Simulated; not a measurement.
SiC with two functionals, 1 layer

Base system: SiC in the zinc blende structure (space group F-43m, No. 216; a = 4.3798 Å). Axes: x, y, z lie along the cube axes.

(Cell as relaxed with PBE.)

Levels (PAW): PBE (420 eV, no SOC); r2SCAN (500 eV, no spin-orbit coupling).

Each level relaxes its own structure.

```csv
base,PBE,r2SCAN
volume per atom,10.50 Å³,10.33 Å³
lattice parameter a,8.277 bohr,8.232 bohr
band gap,1.37 eV,1.71 eV
```

Now apply this change: a free-standing slab of 1 layer (2 atoms, 2 a layer) is cut normal to [110], with 15 Å of vacuum and the in-plane cell held at bulk.

| quantity | PBE | r2SCAN |
|---|---|---|
| band gap | zero | ___ |
| shortest interatomic distance | 3.176 bohr | ___ |

Question: What does r2SCAN give?

Answer: 
- band gap, r2SCAN: 0.16 eV
- shortest interatomic distance, r2SCAN: 3.147 bohr

They disagree on the band gap; PBE's shortest interatomic distance lies 0.029 bohr above r2SCAN's (0.9 %). Neither level is exact; r2SCAN is the comparison here, not a measurement.

Stability against distortions was not tested. The final runs are not spin-polarised. A zero or small gap of SiC can be the functional's error rather than a property of the material.
